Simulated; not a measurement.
A set of cells, compared by their size of the site moment on Cr.

Cell A: a stack of composition Cr5Fe6 built on Cr (bcc, Im-3m) (100), with 5 atoms on that crystal's sites, 11 atoms, square cell of 2.86 Å (8.2 Å²), symmetry P4/mmm within 0.02 Å, 14.1 Å thick under 16 Å of vacuum, in-plane vectors held at the crystal's, which may strain the added film; planes from bottom to top: Fe × 3 | Cr × 5 | Fe × 3; spin state with PBE: Fe moments up, Cr moments alternating from plane to plane, net moment 14.1 μB a cell, k-point mesh 16×16×1.
```yaml
crystal:
  lattice:
    - [2.86415, 0.00000, 0.00000]
    - [0.00000, 2.86415, 0.00000]
    - [0.00000, 0.00000, 30.29585]
  atoms:
    - { symbol: Fe, position: [0.00000, 0.00000, 0.26717] }
    - { symbol: Fe, position: [0.50000, 0.50000, 0.31223] }
    - { symbol: Fe, position: [0.00000, 0.00000, 0.36028] }
    - { symbol: Cr, position: [0.50000, 0.50000, 0.40616] }
    - { symbol: Cr, position: [0.00000, 0.00000, 0.45276] }
    - { symbol: Cr, position: [0.50000, 0.50000, 0.50000] }
    - { symbol: Cr, position: [0.00000, 0.00000, 0.54724] }
    - { symbol: Cr, position: [0.50000, 0.50000, 0.59384] }
    - { symbol: Fe, position: [0.00000, 0.00000, 0.63972] }
    - { symbol: Fe, position: [0.50000, 0.50000, 0.68777] }
    - { symbol: Fe, position: [0.00000, 0.00000, 0.73283] }
```
Directions of the spins with PBE, in the order of the atoms: + + + - + - + - + + +.

Cell B: a stack of composition Cr20Fe24 built on Fe (bcc, Im-3m) (100), with 24 atoms on that crystal's sites, 44 atoms, square cell of 5.66 Å (32.1 Å²), symmetry Cm within 0.02 Å, 14.2 Å thick under 16 Å of vacuum, in-plane vectors held at the crystal's, which may strain the added film; planes from bottom to top: Fe4 × 2 | CrFe3 | Cr3Fe | Cr4 × 4 | Fe4 × 3; spin state with PBE: Fe moments parallel, part of the Cr moments opposed to them, net moment 56.4 μB a cell, k-point mesh 6×6×1.
```yaml
crystal:
  lattice:
    - [5.66368, 0.00000, 0.00000]
    - [0.00000, 5.66368, 0.00000]
    - [0.00000, 0.00000, 30.13458]
  atoms:
    - { symbol: Fe, position: [0.99839, 0.99839, 0.26404] }
    - { symbol: Fe, position: [0.25025, 0.25025, 0.30953] }
    - { symbol: Cr, position: [0.99963, 0.99963, 0.35893] }
    - { symbol: Fe, position: [0.24936, 0.24936, 0.40495] }
    - { symbol: Cr, position: [0.99917, 0.99917, 0.45280] }
    - { symbol: Cr, position: [0.25043, 0.25043, 0.49950] }
    - { symbol: Cr, position: [0.00046, 0.00046, 0.54762] }
    - { symbol: Cr, position: [0.25004, 0.25004, 0.59445] }
    - { symbol: Fe, position: [0.00018, 0.00018, 0.64124] }
    - { symbol: Fe, position: [0.25020, 0.25020, 0.69003] }
    - { symbol: Fe, position: [0.00019, 0.00019, 0.73631] }
    - { symbol: Fe, position: [0.99758, 0.50115, 0.26402] }
    - { symbol: Fe, position: [0.24946, 0.74926, 0.30989] }
    - { symbol: Fe, position: [0.99995, 0.49825, 0.35834] }
    - { symbol: Cr, position: [0.24814, 0.74905, 0.40543] }
    - { symbol: Cr, position: [0.99973, 0.50051, 0.45239] }
    - { symbol: Cr, position: [0.25017, 0.75003, 0.50004] }
    - { symbol: Cr, position: [0.00046, 0.50023, 0.54738] }
    - { symbol: Cr, position: [0.25005, 0.75007, 0.59470] }
    - { symbol: Fe, position: [0.00019, 0.50011, 0.64119] }
    - { symbol: Fe, position: [0.25015, 0.75014, 0.69009] }
    - { symbol: Fe, position: [0.00014, 0.50018, 0.73631] }
    - { symbol: Fe, position: [0.50115, 0.99758, 0.26402] }
    - { symbol: Fe, position: [0.74926, 0.24946, 0.30989] }
    - { symbol: Fe, position: [0.49825, 0.99995, 0.35834] }
    - { symbol: Cr, position: [0.74905, 0.24814, 0.40543] }
    - { symbol: Cr, position: [0.50051, 0.99973, 0.45239] }
    - { symbol: Cr, position: [0.75003, 0.25017, 0.50004] }
    - { symbol: Cr, position: [0.50023, 0.00046, 0.54738] }
    - { symbol: Cr, position: [0.75007, 0.25005, 0.59470] }
    - { symbol: Fe, position: [0.50011, 0.00019, 0.64119] }
    - { symbol: Fe, position: [0.75014, 0.25015, 0.69009] }
    - { symbol: Fe, position: [0.50018, 0.00014, 0.73631] }
    - { symbol: Fe, position: [0.50174, 0.50174, 0.26381] }
    - { symbol: Fe, position: [0.74970, 0.74970, 0.31048] }
    - { symbol: Fe, position: [0.50012, 0.50012, 0.35875] }
    - { symbol: Cr, position: [0.75203, 0.75203, 0.40515] }
    - { symbol: Cr, position: [0.50255, 0.50255, 0.45261] }
    - { symbol: Cr, position: [0.74968, 0.74968, 0.50035] }
    - { symbol: Cr, position: [0.50025, 0.50025, 0.54761] }
    - { symbol: Cr, position: [0.75011, 0.75011, 0.59470] }
    - { symbol: Fe, position: [0.50013, 0.50013, 0.64124] }
    - { symbol: Fe, position: [0.75016, 0.75016, 0.69005] }
    - { symbol: Fe, position: [0.50020, 0.50020, 0.73631] }
```

All numbers come from an electronic-structure code, plane waves with PAW, the program's default PAW set, cutoff 420 eV, 500 eV for r2SCAN. The structures are at rest with PBE, within the held lattices; other levels are single points on them. Neutral cells; Fermi-Dirac smearing of at most 0.10 eV in the solids, energies taken to zero width. The lattices are those relaxed with PBE or held as stated, so at other levels the solids can be strained, which adds to the spread. Larger cells are relaxed from a start prepared with the learned potential CHGNet, on a coarser mesh till forces fall under 0.03 eV/Å, which some starts already meet. The structures are the rest points that the relaxations reached, not proven lowest. Spin states are those reached from the starting moments, not proven ground states. No correction for cell size. A dispersion term ran beside these levels; it doesn't touch the electrons. Spin density integrated in a sphere around each atom; mean over the atoms, with the range where they differ.

Values (μB):

| cell | PBE | r2SCAN |
|---|---|---|
| A | 0.84 (0.83 to 0.88) | 1.91 (1.87 to 1.97) |
| B | 0.61 (0.08 to 0.70) | 1.83 (1.54 to 1.93) |

With PBE the value of A exceeds that of B by 0.23 μB. With r2SCAN the value of A exceeds that of B by 0.08 μB.
